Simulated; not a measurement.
This concerns the energy of the free Mo(110) sheet (cell A) over Mo (bcc, Im-3m). Reaction: 2 Mo (bcc) → cell A. Negative: the products are lower in energy. The value is per atom of the right-hand side.

Cell A: a sheet of composition Mo2 laid out as a (110) plane of Mo (bcc, Im-3m), 2 atoms, oblique cell of 3.16 × 2.74 Å (7.1 Å²), symmetry Cmme, 2.0 Å thick under 16 Å of vacuum, in-plane vectors held at the crystal's; planes from bottom to top: Mo × 2; all atoms within 0.5 Å of the crystal's sites, so no reconstruction; a model cell; spin state with PBE: run without spin, k-point mesh 18×21×1.
```yaml
crystal:
  lattice:
    - [3.16112, 0.00000, 0.00000]
    - [1.58056, 2.23525, 0.00000]
    - [0.00000, 0.00000, 18.23525]
  atoms:
    - { symbol: Mo, position: [0.50000, 0.00000, 0.44484] }
    - { symbol: Mo, position: [0.00000, 0.00000, 0.55516] }
```

Reference: Mo (bcc, Im-3m), 1 atom in the cell, a perfect crystal on lattice vectors that match the other cells'; spin state with PBE: run without spin, k-point mesh 18×21×21 on the run's own vectors.

Computed with an electronic-structure code (plane waves, PAW), its PAW set soft_1, cutoff 420 eV, 500 eV for r2SCAN. The structures are at rest with PBE, within the held lattices; other levels are single points on them. Neutral cells; Fermi-Dirac smearing of at most 0.10 eV in the solids, energies taken to zero width. The lattices are those relaxed with PBE or held as stated, so at other levels the solids can be strained, which adds to the spread. A dispersion term (D3(BJ), or D4 for r2SCAN) was computed beside these levels and is taken off wherever the name lacks it. No zero-point or thermal terms. Cell A has symmetry Cmme and got no random move, so less symmetric positions, which may lie lower, weren't tried.

Task: What is the computed value (r2SCAN)?

Result: 1279 meV/atom, for 2 Mo (bcc) → cell A.

Task: How does the value move with the functional?

Result: 
```tsv
Functional	value (meV/atom)	less r2SCAN
PBE	1191	-88
```

The levels span 88 meV/atom, from PBE (1191) to r2SCAN (1279).

The program is a code for electronic structure.
